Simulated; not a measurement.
Consider ZnGeP2 in the chalcopyrite structure (space group I-42d, No. 122; a = 5.4243 Å, c = 10.7097 Å). Axes: x, y, z lie along a, b, c of the conventional cell.

The values are results of PBEsol (plane waves to 420 eV, PAW, scalar-relativistic without spin-orbit coupling), not measurements.

For the base:

```
Item                             Result
-----------------------------  --------
Pressure                       0.00 GPa
Shortest interatomic distance   2.334 Å
```

Perturbation: uniaxial strain ε_xx = −0.75 %, all other strain components held at zero; the atoms relax in the strained cell.

Task: Estimate the effect on the pressure and shortest interatomic distance.

Result: The pressure (mean of the normal stresses, compression positive) goes from zero to 0.63 GPa; the shortest interatomic distance falls by 0.006 Å, from 2.334 Å to 2.328 Å.

No phonon test of stability was made.

The program is a quantum-chemistry and plane-wave code.
